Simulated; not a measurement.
Data:

End structure of the (100) surface of silicon, 2 pairs of surface atoms bonded, P on one of 4 surface atoms (three bonds, no cap there), H on every dangling bond elsewhere (bottom of the slab: built like the top, H on every dangling bond, free):

```yaml
crystal:
  lattice:
    - [7.73575, 0.00000, 0.00000]
    - [0.00000, 7.73575, 0.00000]
    - [0.00000, 0.00000, 31.50000]
  atoms:
    - { symbol: Si, position: [0.00003, 0.09381, 0.30922] }
    - { symbol: Si, position: [0.00005, 0.40613, 0.30922] }
    - { symbol: Si, position: [0.49997, 0.09381, 0.30922] }
    - { symbol: Si, position: [0.49995, 0.40613, 0.30922] }
    - { symbol: Si, position: [0.25000, 0.48665, 0.34787] }
    - { symbol: Si, position: [0.25000, 0.01320, 0.34784] }
    - { symbol: Si, position: [0.75000, 0.48684, 0.34779] }
    - { symbol: Si, position: [0.75000, 0.01320, 0.34781] }
    - { symbol: Si, position: [0.25000, 0.24987, 0.39507] }
    - { symbol: Si, position: [0.25000, 0.74996, 0.38793] }
    - { symbol: Si, position: [0.75000, 0.25007, 0.39497] }
    - { symbol: Si, position: [0.75000, 0.75000, 0.38793] }
    - { symbol: Si, position: [0.49997, 0.75000, 0.43281] }
    - { symbol: Si, position: [0.50022, 0.25000, 0.43689] }
    - { symbol: Si, position: [0.00003, 0.75000, 0.43281] }
    - { symbol: Si, position: [0.99978, 0.25000, 0.43689] }
    - { symbol: Si, position: [0.50000, 0.50000, 0.47829] }
    - { symbol: Si, position: [0.50000, 0.00000, 0.47829] }
    - { symbol: Si, position: [0.00000, 0.50000, 0.47829] }
    - { symbol: Si, position: [0.00000, 0.00000, 0.47829] }
    - { symbol: Si, position: [0.75000, 0.00000, 0.52171] }
    - { symbol: Si, position: [0.75000, 0.50000, 0.52171] }
    - { symbol: Si, position: [0.25000, 0.00000, 0.52171] }
    - { symbol: Si, position: [0.25000, 0.50000, 0.52171] }
    - { symbol: Si, position: [0.75000, 0.74922, 0.56813] }
    - { symbol: Si, position: [0.75000, 0.25027, 0.56269] }
    - { symbol: Si, position: [0.25000, 0.75072, 0.56711] }
    - { symbol: Si, position: [0.25000, 0.24982, 0.56283] }
    - { symbol: Si, position: [0.99960, 0.24991, 0.60422] }
    - { symbol: Si, position: [0.00326, 0.75046, 0.61286] }
    - { symbol: Si, position: [0.50040, 0.24991, 0.60422] }
    - { symbol: Si, position: [0.49674, 0.75046, 0.61286] }
    - { symbol: Si, position: [0.00040, 0.01743, 0.65233] }
    - { symbol: Si, position: [0.00857, 0.48256, 0.65187] }
    - { symbol: Si, position: [0.49960, 0.01743, 0.65233] }
    - { symbol: Si, position: [0.49143, 0.48256, 0.65187] }
    - { symbol: P, position: [0.25000, 0.41951, 0.69360] }
    - { symbol: Si, position: [0.25000, 0.11582, 0.68922] }
    - { symbol: Si, position: [0.75000, 0.40922, 0.69046] }
    - { symbol: Si, position: [0.75000, 0.09690, 0.69085] }
    - { symbol: H, position: [0.00012, 0.02516, 0.26457] }
    - { symbol: H, position: [0.00027, 0.47479, 0.26458] }
    - { symbol: H, position: [0.49988, 0.02516, 0.26457] }
    - { symbol: H, position: [0.49973, 0.47479, 0.26458] }
    - { symbol: H, position: [0.25000, 0.05737, 0.73467] }
    - { symbol: H, position: [0.75000, 0.47757, 0.73512] }
    - { symbol: H, position: [0.75000, 0.02712, 0.73536] }
```

Set-up: 47 atoms, 15.2 Å thick at the start with caps and adatoms; mesh 4x4x1; 0.025 eV smearing; dipole correction on; 8 atoms held, the rest relaxed; symmetry of the start imposed; no spin, no spin-orbit, no U. It is one candidate, not shown to be the stable structure of the face.

Task: Give the gap of the slab on its k-mesh at the level PBE.

Result: 1.04 eV

Task: Give the highest filled level below the top vacuum level at the level PBE.

Result: 5.19 eV
